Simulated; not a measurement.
## A computed series for CaMnF6: magnetic orders

Take CaMnF6 (space group R-3, No. 148; a = 5.3593 Å, c = 14.0843 Å (hexagonal axes); ferromagnetic; a cell from a computed database, its experimental status unchecked) as the base.

Each order is relaxed in cell and atoms; arrows give the starting signs on the magnetic atoms.

All numbers come from PBEsol+U (U_eff on d states: Mn 3.90 eV) (PAW, no spin-orbit coupling).

Notes on the quantities. energy relative to the base: σ→0; to 0.01 eV only: unlike meshes or grids.

| variant | energy relative to the base | band gap | volume per atom |
|---|---|---|---|
| base | 0 meV/atom | 3.19 eV | 14.60 Å³ |
| ↑↓ start, q = (0, 0, 1/2), 16 atoms | 0 meV/atom | 3.32 eV | 14.60 Å³ |
| non-magnetic | +0.43 eV/atom | zero | 15.87 Å³ |
| ↑↓ start, q = (1/2, 1/2, 1/2), 16 atoms | 0 meV/atom | … | 14.60 Å³ |

Q: Complete the table.

A: 
- ↑↓ start, q = (1/2, 1/2, 1/2), 16 atoms, band gap: 3.36 eV

Other magnetic orders, which the real material may have, were not ruled out. Stability against distortions was not tested. Where the two band edges lie in opposite spin channels, the gap is a spin-flip gap. Spin-polarised in the final run: ↑↓ start, q = (0, 0, 1/2), 16 atoms, base and ↑↓ start, q = (1/2, 1/2, 1/2), 16 atoms; the other runs are not. Only the non-magnetic run has a high density of states at the Fermi level; the magnetic orders have gaps and lie lower in energy. The U values are a database's picks, fitted on other projectors than the ortho-atomic ones used here.
